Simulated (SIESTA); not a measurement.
## Convergence series on CrCuO2 (R-3m, 4 atoms in the cell)

```xyz
4
Lattice="1.4894 0.8599 5.6161 -1.4894 0.8599 5.6161 0.0000 -1.7198 5.6161" Properties=species:S:1:pos:R:3 pbc="T T T"
Cu     0.0000     0.0000     0.0000
Cr     0.0000     0.0000     8.4241
O      0.0000     0.0000     1.7960
O      0.0000     0.0000    15.0522
```
Moments meant for the start (each program seeds them in its own way; μB, in the order of the atoms Cu Cr O O): 0.0 3.0 0.0 0.0.

Level of theory: LDA PW92+U, numerical atomic orbitals TZP, PseudoDojo LDA standard norm-conserving potentials (rewritten from UPF to PSML) in SIESTA.

The starting cell was generated: these elements placed on a structure prototype, without a prior relaxation; it need not be a known phase or ordering of this composition. Its lattice was rescaled by a random factor within 2.5 % of one. With one magnetic atom in the cell only a parallel order is possible. With U or open f shells several self-consistent states can exist. Values carry the incompleteness of an atom-centred basis. In the base run, with a pressure of about -5 GPa the cell is away from its equilibrium volume at this level.

Held fixed: XC.functional = LDA; XC.authors = PW92; potentials = PseudoDojo LDA standard; PAO.BasisSize = TZP; PAO.EnergyShift = 0.01 Ry; kgrid.MonkhorstPack = 6 6 6; OccupationFunction = FD; ElectronicTemperature = 1160.45 K; Spin = polarized; DM.InitSpin = [1 +0.00, 2 +3.00, 3 +0.00, 4 +0.00]; DFTU.ProjectorGenerationMethod = 2; DFTU.CutoffNorm = 0.9; DFTU.FirstIteration = true; DFTU.proj = [Cr 1, n=3 2, 3.70 0.00, 0.00 0.00]; MaxSCFIterations = 150; SCF.Mixer.Method = Pulay; SCF.Mixer.Weight = 0.1; SCF.Mixer.History = 8; SCF.DM.Tolerance = 1.0E-04.

ΔF is the free energy per atom less that of the last row (600 Ry).

| MeshCutoff | ΔF (meV/atom) | pressure (GPa) | largest force (eV/Å) | gap on the mesh (eV) | size of the net moment (μB/atom) | iterations |
|---|---|---|---|---|---|---|
| 120 Ry | 0.29 | -4.72 | 0.697 | 1.411 | 0.75 | 32 |
| 150 Ry | 0.07 | -4.64 | 0.714 | 1.410 | 0.75 | 31 |
| 180 Ry | 0.07 | -4.64 | 0.714 | 1.410 | 0.75 | 31 |
| 210 Ry | -0.19 | -4.49 | 0.689 | 1.411 | 0.75 | 31 |
| 240 Ry | -0.16 | -4.64 | 0.697 | 1.411 | 0.75 | 31 |
| 270 Ry | -0.09 | -4.56 | 0.716 | 1.410 | 0.75 | 32 |
| 300 Ry | -0.09 | -4.56 | 0.716 | 1.410 | 0.75 | 32 |
| 345 Ry | -0.07 | -4.61 | 0.702 | 1.410 | 0.75 | 32 |
| 390 Ry | 0.04 | -4.54 | 0.710 | 1.411 | 0.75 | 31 |
| 450 Ry | 0.04 | -4.54 | 0.710 | 1.411 | 0.75 | 31 |
| 525 Ry | 0.02 | -4.57 | 0.705 | 1.410 | 0.75 | 31 |
| 600 Ry | 0.00 | -4.60 | 0.706 | 1.410 | 0.75 | 31 |

Energy within 2 meV/atom of the last row: from MeshCutoff = 120 Ry on, the coarsest one.

Size of the net moment within 0.05 μB/atom of the last row: from MeshCutoff = 120 Ry on, the coarsest one. The value it settles on is 0.75 μB/atom at this level of theory and with the other settings as held.

Gaps are taken between levels on the mesh.
